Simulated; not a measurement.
The starting structures come from a database of crystals and need not be the phases stable at ambient conditions.

Crystal: ZnS (P3m1, not sure to be the ambient phase, 28 atoms a cell, 19.6 Å³ an atom); both levels run on this one cell.

Complex bands along the normal of (001) by the program (plane waves, PAW, no spin-orbit coupling). r2SCAN gives a gap of 2.74 eV and a slowest mid-gap decay of 0.174 1/Å.

Q: What does PBE give on the same cell, and what does that do to the current through 2 nm?

A: Gap 2.17 eV, κ = 0.149 1/Å. The mid-gap transmission through 2 nm changes by exp(2 × 20 × (0.174 − 0.149)) = a factor of 2.7 against r2SCAN.

The program is an electronic-structure code.
